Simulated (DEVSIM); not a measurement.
Device: TiN/SiO2/n-Si capacitor, at 300 K.

| layer (left to right) | material | thickness (nm) | Nd (cm⁻³) |
|---|---|---|---|
| 1 | SiO2 | 5.60 | - |
| 2 | Si | 1900 | 9.6e16 |

Metal gate on the left, work function 4.7 eV. Fixed charge at the semiconductor interface 2e10 cm⁻² (in units of +e); interface traps 1e10 cm⁻² eV⁻¹, uniform in energy, neutral level at 0.5 of the gap above the valence band.

Constants are typed, rounded textbook-type inputs, not results; the design itself was drawn at random and stands for no fabricated device. Values at 300 K.

```tsv
parameter	SiO2	Si
gap (eV)	9	1.124
affinity (eV)	0.9	4.05
permittivity	3.9	11.7
Nc (cm⁻³)	-	2.86e19
Nv (cm⁻³)	-	3.1e19
```

DEVSIM, 1D Poisson equation in equilibrium, Boltzmann statistics, complete ionisation; no quantum confinement or tunnelling. Metal contacts follow the ideal Schottky-Mott rule: no Fermi-level pinning, no interface dipoles.

Q: Tabulate band edges, carrier densities and field at -0.2 V on the gate.

A: Energies count from the Fermi level of the right contact; mesh points crowd at the junctions.

```csv
x (μm),Ec (eV),Ev (eV),n (cm⁻³),p (cm⁻³),field (V/cm)
0.000,4.000,-5.000,< 1e2,< 1e2,-370000
0.001028,3.962,-5.037,< 1e2,< 1e2,-370000
0.002577,3.906,-5.094,< 1e2,< 1e2,-370000
0.004296,3.843,-5.157,< 1e2,< 1e2,-370000
0.005681,0.645,-0.479,4.2e8,2.8e11,-120000
0.006969,0.630,-0.494,7.6e8,1.5e11,-120000
0.009591,0.600,-0.524,2.4e9,4.8e10,-110000
0.01819,0.508,-0.616,8.3e10,1.4e9,-100000
0.03245,0.381,-0.743,1.1e13,1.0e7,-79000
0.06146,0.215,-0.909,6.9e15,17000,-36000
0.1206,0.148,-0.976,9.2e16,1300,-900
0.3144,0.147,-0.977,9.6e16,1200,≈ 0
0.6356,0.147,-0.977,9.6e16,1200,≈ 0
1.181,0.147,-0.977,9.6e16,1200,≈ 0
1.626,0.147,-0.977,9.6e16,1200,≈ 0
1.773,0.147,-0.977,9.6e16,1200,≈ 0
1.841,0.147,-0.977,9.6e16,1200,≈ 0
1.875,0.147,-0.977,9.6e16,1200,≈ 0
1.894,0.147,-0.977,9.6e16,1200,≈ 0
1.901,0.147,-0.977,9.6e16,1200,≈ 0
1.904,0.147,-0.977,9.6e16,1200,≈ 0
1.906,0.147,-0.977,9.6e16,1200,≈ 0
```
